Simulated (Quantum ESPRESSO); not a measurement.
Input and output of a self-consistent single point for ZrSi (Cmcm, 4 atoms in the cell) (Quantum ESPRESSO).

Computed with LDA (PZ), GBRV 1.5 ultrasoft (LDA) pseudopotentials (plane waves; Quantum ESPRESSO 7.5).

```
CELL_PARAMETERS angstrom
      1.85716     4.89305     0.00000
     -1.85716     4.89305     0.00000
      0.00000     0.00000     3.69853
ATOMIC_POSITIONS crystal
  Zr 0.64560 0.64560 0.75000
  Zr 0.35440 0.35440 0.25000
  Si 0.92240 0.92240 0.75000
  Si 0.07760 0.07760 0.25000
```

Reference input (self-consistent single point, DFT, LDA (PZ), plane waves, GBRV 1.5 ultrasoft (LDA) pseudopotentials): ecutwfc = 40 Ry; ecutrho = 320 Ry; occupations = smearing; smearing = cold; degauss = 0.0036749 Ry; potentials = {Zr: zr_lda_v1.uspp.F.UPF, Si: si_lda_v1.uspp.F.UPF}; K_POINTS = automatic 7 7 6 0 0 0; conv_thr = 1e-10 Ry. This run's input differs from it in these lines:

```diff
@@ -16,3 +16,3 @@
    ecutwfc = 40
-   ecutrho = 320
+   ecutrho = 80
    occupations = 'smearing'
```

The program printed (abridged):

```
     Self-consistent Calculation

     iteration #  1     ecut=    40.00 Ry     beta= 0.70

     Threshold (ethr) on eigenvalues was too large:
     Diagonalizing with lowered threshold

     negative rho (up, down):  1.141E-01 0.000E+00

     total energy              =    -218.13599756 Ry
     estimated scf accuracy    <       0.06124965 Ry

     iteration #  2     ecut=    40.00 Ry     beta= 0.70

     negative rho (up, down):  1.148E-01 0.000E+00

     total energy              =    -218.14750190 Ry
     estimated scf accuracy    <       0.03210289 Ry

     iteration #  3     ecut=    40.00 Ry     beta= 0.70

     negative rho (up, down):  1.151E-01 0.000E+00

     total energy              =    -218.15497054 Ry
     estimated scf accuracy    <       0.00256987 Ry

   [... 5 blocks of this kind left out ...]

     iteration #  9     ecut=    40.00 Ry     beta= 0.70

     negative rho (up, down):  1.151E-01 0.000E+00

     total energy              =    -218.15567010 Ry
     estimated scf accuracy    <          2.6E-10 Ry

     iteration # 10     ecut=    40.00 Ry     beta= 0.70

     negative rho (up, down):  1.151E-01 0.000E+00
     End of self-consistent calculation

     the Fermi energy is    14.1694 ev

!    total energy              =    -218.15567010 Ry
     estimated scf accuracy    <          9.8E-13 Ry
     smearing contrib. (-TS)   =      -0.00002400 Ry
     internal energy E=F+TS    =    -218.15564610 Ry

     convergence has been achieved in  10 iterations

     negative rho (up, down):  1.151E-01 0.000E+00

     Forces acting on atoms (cartesian axes, Ry/au):

     atom    1 type  1   force =     0.00000000   -0.00083523    0.00000000
     atom    2 type  1   force =     0.00000000    0.00083523    0.00000000
     atom    3 type  2   force =     0.00000000   -0.00601950   -0.00000000
     atom    4 type  2   force =     0.00000000    0.00601950   -0.00000000

     Total force =     0.008594     Total SCF correction =     0.000000

     negative rho (up, down):  1.151E-01 0.000E+00
          total   stress  (Ry/bohr**3)                   (kbar)     P=       10.83
   0.00004134   0.00000000   0.00000000            6.08        0.00        0.00
   0.00000000   0.00008724   0.00000000            0.00       12.83        0.00
   0.00000000   0.00000000   0.00009235            0.00        0.00       13.59

   JOB DONE.
```

The run converged in 10 iterations. Against the reference run the free energy goes down by 1.7 meV/atom, the pressure goes from 0.97 to 1.08 GPa and the largest force hardly changes (0.158 to 0.155 eV/Å).

The starting cell comes from a database of published, mostly measured structures (it also holds non-ambient and calculated ones), without a prior relaxation at this level. Its lattice was rescaled by a random factor within 2.5 % of one.

Cost on one core of a shared machine: roughly 40 s.
